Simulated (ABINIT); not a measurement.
## How far to go with the plane-wave cutoff: GaSb (R3m, 2 atoms in the cell)

```xyz
2
Lattice="0.0000 3.0652 3.0652 3.0652 0.0000 3.0652 3.0652 3.0652 0.0000" Properties=species:S:1:pos:R:3 pbc="T T T"
Ga     0.0289     0.0289     0.0289
Sb     1.5326     1.5326     1.5326
```

Method of the run: PBEsol, norm-conserving pseudopotentials (PseudoDojo nc-sr-04 PBEsol standard) (plane waves; ABINIT).

Base settings: pseudos = [Ga.upf, Sb.upf]; ecut = 40 Ha; occopt = 3; tsmear = 0.00073499 Ha; ngkpt = 3 3 3; nshiftk = 1; shiftk = 0 0 0; potentials = PseudoDojo nc-sr-04 PBEsol standard; nband = 19; kptopt = 1.

The second cell is the first with its lattice scaled by 0.98.

The mesh stays at the base's, so the ladder's end is converged at best in this setting alone.

Only quantities that move along the ladder and can be compared are tabulated.

The count of work is k-points × plane waves × bands × iterations; it is no time. Core times come from one kind of shared machine, to one figure; runs under 30 s give none.

The starting cell has typed, rounded lattice constants, without a prior relaxation at this level. Its lattice was rescaled by up to half a per cent. One atom was moved a little off its site on purpose. The run gives no clean gap (levels at the Fermi energy touch, overlap or are partly filled at this smearing), which alone does not show that the compound is a metal. Without a gap this mesh is coarse (it stands for a supercell whose shortest vector is 13 Å).

Steps (ecut): 14 Ha; 16 Ha; 18 Ha; 20 Ha; 22 Ha; 24 Ha; 28 Ha; 32 Ha; 36 Ha; 40 Ha; 44 Ha; 48 Ha; 54 Ha; 60 Ha; 70 Ha; 80 Ha; 96 Ha.

Problem. What is the coarsest ecut that holds the pressure within 0.1 GPa of the last step, with all finer ones?

Solution. 40 Ha, at 0.27 of the last step's count of work; the step before is off by 1.5 GPa.

Problem. What is the coarsest ecut that holds the free energy within 0.5 meV/atom of the last step, with all finer ones?

Solution. 60 Ha, at about 0.4 of the last step's time; the step before is off by 0.73 meV/atom.

Problem. What is the coarsest ecut that holds the energy of the compressed cell less the first within 0.5 meV/atom of the last step, with all finer ones?

Solution. 36 Ha, at 0.21 of the last step's count of work; the step before is off by 2.6 meV/atom.

| ecut | free energy less the last step's (meV/atom) | energy of the compressed cell less the first (meV/atom) | pressure (GPa) | largest difference of a force vector from the last step's (eV/Å) | count of work / last | core time / last (rough) |
|---|---|---|---|---|---|---|
| 14 Ha | 123492.77 | 608.76 | -1356.75 | 0.114 | 0.049 | – |
| 16 Ha | 79199.67 | -978.49 | -1103.20 | 0.187 | 0.060 | – |
| 18 Ha | 47980.07 | 1313.72 | -841.60 | 0.051 | 0.076 | – |
| 20 Ha | 28099.44 | 93.93 | -608.83 | 0.176 | 0.089 | – |
| 22 Ha | 15309.06 | -408.07 | -406.39 | 0.071 | 0.10 | – |
| 24 Ha | 7529.52 | 72.74 | -243.58 | 0.003 | 0.12 | – |
| 28 Ha | 1471.74 | -1.38 | -66.95 | 0.014 | 0.15 | – |
| 32 Ha | 198.31 | 28.12 | -11.13 | 0.001 | 0.17 | – |
| 36 Ha | 16.66 | 31.11 | 0.41 | 0.000 | 0.21 | – |
| 40 Ha | 1.52 | 30.79 | 1.85 | 0.000 | 0.27 | – |
| 44 Ha | 0.95 | 30.81 | 1.92 | 0.000 | 0.29 | 0.3 |
| 48 Ha | 0.87 | 30.81 | 1.92 | 0.000 | 0.31 | 0.4 |
| 54 Ha | 0.73 | 30.81 | 1.91 | 0.000 | 0.40 | 0.4 |
| 60 Ha | 0.44 | 30.77 | 1.91 | 0.000 | 0.46 | 0.4 |
| 70 Ha | 0.10 | 30.73 | 1.91 | 0.000 | 0.58 | 0.5 |
| 80 Ha | 0.05 | 30.73 | 1.92 | 0.000 | 0.71 | 0.7 |
| 96 Ha | 0.00 | 30.73 | 1.91 | 0.000 | 1.0 | 1 |

The energy difference between the two cells stays within 1 meV/atom of the last step's from 36 Ha on, the total only from 44 Ha on: much of the error is common to both cells and cancels.

At the lowest cutoff the pressure lies 1360 GPa under the last step's, the usual sign of Pulay stress in an incomplete plane-wave basis.
